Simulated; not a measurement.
For chalcopyrite LiInTe2, RPBE (plane waves, PAW) gives:

```
Property                  Result
------------------  ------------
lattice constant a       6.640 Å
c axis length           12.975 Å
bulk modulus            20.9 GPa
cohesive energy     2.53 eV/atom
```

Task: What does r²SCAN (plane waves, PAW) give for the same quantities?

Result: 
- lattice constant a: 6.493 Å (decreases by 2.2 %)
- lattice parameter c: 12.668 Å (drops by 2.4 %)
- bulk modulus: 25.9 GPa (increases by 24 %)
- cohesive energy: 2.91 eV/atom (goes up by 0.38 eV/atom)

Changes are worked out from the printed values.

Unless a cell is named, each level is at its own relaxed cell (RPBE 35.77, r²SCAN 33.38 Å³/atom).

Levels without +SOC leave out spin–orbit coupling, which shifts energies and cells of such heavy elements.

Caveats: the RPBE cell is over a tenth larger in volume than the published one; RPBE tends to overestimate the volumes of solids. The program's density-functional and Hartree–Fock values are scalar-relativistic unless marked +SOC, with PAW data made under PBE.
